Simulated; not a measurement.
Relaxation of the outer planes of the (111) surface of fluorite in its 1x1 cell (cut with top plane Ca, bottom plane Ca), relaxed from an ideal cut (the real face may reconstruct), outermost plane spacing 0.80 Å in the ideal cut (one of several cuts of this face), with 1 Ca a cell over the bulk's ratio, from a spin-polarised start.

These are PBE (plane waves to 420 eV, PAW) values and carry that method's errors.

Model: 13-atom slab, Ca5F8, 12.7 Å thick at the start, 8x8x1 mesh, Fermi-Dirac 0.025 eV, dipole correction, all atoms relaxed; held to the start's symmetry, so lower structures may exist; spin-polarised from one start with parallel moments (other orders not tried), no spin-orbit, no U. The slab shows no gap over 0.04 eV on its mesh. The starting moment vanished.

```json
[
 {"plane": "1", "atoms": "Ca", "bulk spacing to the next (Å)": "0.795", "relaxed spacing (Å)": "0.794", "change (%)": "-0.1", "rumpling (Å)": "0.00"},
 {"plane": "2", "atoms": "F", "bulk spacing to the next (Å)": "1.591", "relaxed spacing (Å)": "1.587", "change (%)": "-0.2", "rumpling (Å)": "0.00"}
]
```
